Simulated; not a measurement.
**RuSi in the CsCl type structure (space group Pm-3m, No. 221; a cell from a computed database, its experimental status unchecked)**

```
CELL_PARAMETERS angstrom
      2.90997     0.00000     0.00000
      0.00000     2.90997     0.00000
      0.00000     0.00000     2.90997
ATOMIC_POSITIONS crystal
  Si 0.50000 0.50000 0.50000
  Ru 0.00000 0.00000 0.00000
```

Method: Kohn–Sham DFT with the PBEsol functional, run with PAW and 420 eV plane waves, no SOC. Γ-centred 16×16×16 mesh, Fermi–Dirac width 0.05 eV.

| Item | Result |
|---|---|
| Volume per atom | 12.32 Å³ |
| Density | 8.70 g/cm³ |
| Band gap | zero |
| Total energy | -3219.713 eV/atom (σ→0; compares only within this code and set-up) |

No phonon test of stability was made. The final runs are not spin-polarised.
